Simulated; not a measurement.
A periodic model of amorphous Zr₂₀O₄₃W:

```yaml
crystal:
  lattice:
    - [9.27440, 0.05517, 0.27517]
    - [0.05517, 9.35393, 0.25024]
    - [0.27517, 0.25024, 9.55661]
  atoms:
    - { symbol: Zr, position: [0.01068, 0.57397, 0.59103] }
    - { symbol: Zr, position: [0.40776, 0.58259, 0.46536] }
    - { symbol: Zr, position: [0.71885, 0.91429, 0.12848] }
    - { symbol: Zr, position: [0.14661, 0.72808, 0.28160] }
    - { symbol: Zr, position: [0.35116, 0.86052, 0.93208] }
    - { symbol: Zr, position: [0.53434, 0.22665, 0.97035] }
    - { symbol: Zr, position: [0.91855, 0.99331, 0.81750] }
    - { symbol: Zr, position: [0.53817, 0.60563, 0.12510] }
    - { symbol: Zr, position: [0.67115, 0.53469, 0.74247] }
    - { symbol: Zr, position: [0.77617, 0.23541, 0.58069] }
    - { symbol: Zr, position: [0.90642, 0.93519, 0.44749] }
    - { symbol: Zr, position: [0.83437, 0.52003, 0.31816] }
    - { symbol: Zr, position: [0.15990, 0.21894, 0.79509] }
    - { symbol: Zr, position: [0.22057, 0.90556, 0.61317] }
    - { symbol: Zr, position: [0.16007, 0.26378, 0.42837] }
    - { symbol: Zr, position: [0.19751, 0.07253, 0.16164] }
    - { symbol: Zr, position: [0.53119, 0.27060, 0.32590] }
    - { symbol: Zr, position: [0.28102, 0.53214, 0.83264] }
    - { symbol: Zr, position: [0.87526, 0.20831, 0.14079] }
    - { symbol: Zr, position: [0.89991, 0.60904, 0.98957] }
    - { symbol: O, position: [0.13273, 0.93192, 0.36705] }
    - { symbol: O, position: [0.58920, 0.51053, 0.34193] }
    - { symbol: O, position: [0.73394, 0.69159, 0.18778] }
    - { symbol: O, position: [0.79431, 0.46507, 0.56306] }
    - { symbol: O, position: [0.05783, 0.16048, 0.99935] }
    - { symbol: O, position: [0.95310, 0.14232, 0.48654] }
    - { symbol: O, position: [0.35638, 0.65672, 0.26192] }
    - { symbol: O, position: [0.20099, 0.86116, 0.10142] }
    - { symbol: O, position: [0.67358, 0.57493, 0.94566] }
    - { symbol: O, position: [0.76417, 0.09008, 0.96939] }
    - { symbol: O, position: [0.86931, 0.83342, 0.96904] }
    - { symbol: O, position: [0.00359, 0.86398, 0.63608] }
    - { symbol: O, position: [0.50552, 0.37664, 0.11335] }
    - { symbol: O, position: [0.09172, 0.52114, 0.93052] }
    - { symbol: O, position: [0.57695, 0.15126, 0.51671] }
    - { symbol: O, position: [0.94474, 0.20555, 0.74689] }
    - { symbol: O, position: [0.89673, 0.99769, 0.22559] }
    - { symbol: O, position: [0.64721, 0.31437, 0.78813] }
    - { symbol: O, position: [0.00736, 0.62359, 0.17837] }
    - { symbol: O, position: [0.76527, 0.29528, 0.35187] }
    - { symbol: O, position: [0.20121, 0.67548, 0.50157] }
    - { symbol: O, position: [0.26218, 0.75092, 0.76602] }
    - { symbol: O, position: [0.38220, 0.63697, 0.97631] }
    - { symbol: O, position: [0.35034, 0.38537, 0.43141] }
    - { symbol: O, position: [0.64487, 0.75847, 0.65715] }
    - { symbol: O, position: [0.69001, 0.91144, 0.40778] }
    - { symbol: O, position: [0.37145, 0.07587, 0.00953] }
    - { symbol: O, position: [0.14931, 0.98969, 0.81657] }
    - { symbol: O, position: [0.83991, 0.42295, 0.11802] }
    - { symbol: O, position: [0.22227, 0.13293, 0.59660] }
    - { symbol: O, position: [0.45514, 0.96951, 0.74209] }
    - { symbol: O, position: [0.32927, 0.16145, 0.29736] }
    - { symbol: O, position: [0.42150, 0.85180, 0.50050] }
    - { symbol: O, position: [0.03374, 0.44750, 0.41511] }
    - { symbol: O, position: [0.62406, 0.13198, 0.17777] }
    - { symbol: O, position: [0.06654, 0.23142, 0.24354] }
    - { symbol: O, position: [0.88524, 0.60073, 0.76751] }
    - { symbol: O, position: [0.34162, 0.32020, 0.87197] }
    - { symbol: O, position: [0.53524, 0.83724, 0.05295] }
    - { symbol: O, position: [0.15228, 0.42103, 0.67287] }
    - { symbol: O, position: [0.46514, 0.54339, 0.66616] }
    - { symbol: O, position: [0.76204, 0.01109, 0.65930] }
    - { symbol: O, position: [0.92691, 0.70721, 0.42253] }
    - { symbol: W, position: [0.57905, 0.92644, 0.58547] }
```

Methods: PBE, scalar-relativistic without spin-orbit coupling; r2SCAN, scalar-relativistic without spin-orbit coupling; HSE06, scalar-relativistic without spin-orbit coupling. Neutral PBE cell, which sets geometry, pressure and energy: sampling: a 2×2×2 Γ-centred mesh; Fermi-Dirac width 0.02 eV; no spin polarisation. Exact exchange is cut at the faces of this 9 Å cell, which leaves hybrid gaps a finite-size error.

The cell was made by melting and quenching with the CHGNet potential and then relaxed with DFT. O atoms were pushed apart during the dynamics, to hinder bonds among them. The hot cell started wider than the set density and was brought back towards it in steps. It is the lowest in DFT energy of 2 quenches. It is a model cell: composition and starting density were chosen by hand, and all elements were melted together. No dispersion term was used. The quench was far faster than any real one, so the model tends to hold more defects than a real film. One small periodic cell is one sample of the glass; other quenches scatter about these values. The volume was held where the preparation left it and the shape relaxed.

Q: Give the pressure, the energy against reference phases and the spacing of the highest filled and lowest empty levels.

A: 
The pressure on a 2×2×2 Γ-centred mesh is -1.84 GPa and the largest force and stress component on that mesh (the relaxation ran on the zone centre alone) is 0.09 eV/Å and 1.9 GPa. The energy relative to monoclinic ZrO2 + WO3 (P4/nmm) (lowest mix at this level among the phases computed, not always the ambient ones) is 0.135 eV/atom. The gap between localised states on a 2×2×2 Γ-centred mesh (PBE) is 2.76 eV. The gap between localised states at the zone centre (PBE) is 2.84 eV and the gap between localised states at the zone centre (r2SCAN) is 3.12 eV. The gap between localised states at the zone centre (HSE06) is 4.16 eV and the distance between the nearest levels spread over more than a fifth of the atoms or a third of the atoms of their main element (six at least) (PBE, zone centre) is 3.80 eV.

Q: At PBE and the zone centre, how localised are the states just below and above the Fermi level (participation number: the atoms over which a state spreads)?

A: The highest filled state is spread over 9.1 atoms' worth, largest on O34, with weights by element (charge in smoothed Voronoi cells) O 0.94, Zr 0.06, W 0.00. The lowest empty state is spread over 4.1 atoms' worth, largest on W64, with weights by element (charge in smoothed Voronoi cells) W 0.47, O 0.39, Zr 0.14.

At PBE the levels at both edges of the gap are localised (band-tail or defect states), and the nearest spread-out levels lie 3.8 eV apart at the zone centre.

Cut-offs for bonds: Zr-Zr 3.41 Å, Zr-O 2.92 Å, Zr-W 3.22 Å, O-O 1.58 Å, O-W 2.51 Å, W-W 3.04 Å. Two cations that share two anions don't count as bonded, nor two that share one unless they lie closer than Zr-Zr 3.32 Å, Zr-W 3.14 Å, W-W 2.95 Å.

Added carriers, by PBE, scalar-relativistic without spin-orbit coupling on the zone centre alone. Charged cells keep the cell fixed and stand in a uniform background, with no image correction, at a width of 0.01 eV; where the count is odd the moment is locked at 1 μB, unless the neutral cell bore moments. Each starts from the undistorted neutral geometry alone. PBE's self-interaction favours spread-out carriers, so it can miss traps that a hybrid finds.

Q: What happens at PBE when the cell takes an extra electron and the atoms relax?

A: Relaxation lowers the charged cell by 0.40 eV. The largest moves are O46 0.20 Å, O45 0.14 Å, O53 0.14 Å, O51 0.14 Å. The level that holds the added charge spreads over 3.8 atoms' worth, most on W64 (weight 0.49): a localised (trapped) carrier, which neighbours of that atom can share. No bond crosses its cut-off with a change of over 0.15 Å (metal-metal contacts aside). Made neutral again at that geometry, the cell lies +0.55 eV from the neutral start.

Q: What happens at PBE when the cell takes a hole and the atoms relax?

A: Relaxation lowers the charged cell by 0.29 eV. The largest moves are O56 0.19 Å, O26 0.16 Å, O25 0.14 Å, Zr10 0.12 Å. The level that was emptied spreads over 4.3 atoms' worth, most on O26 (weight 0.39): a localised (trapped) carrier, which neighbours of that atom can share. Bonds broken: Zr7-O25. Made neutral again at that geometry, the cell lies +0.63 eV from the neutral start.
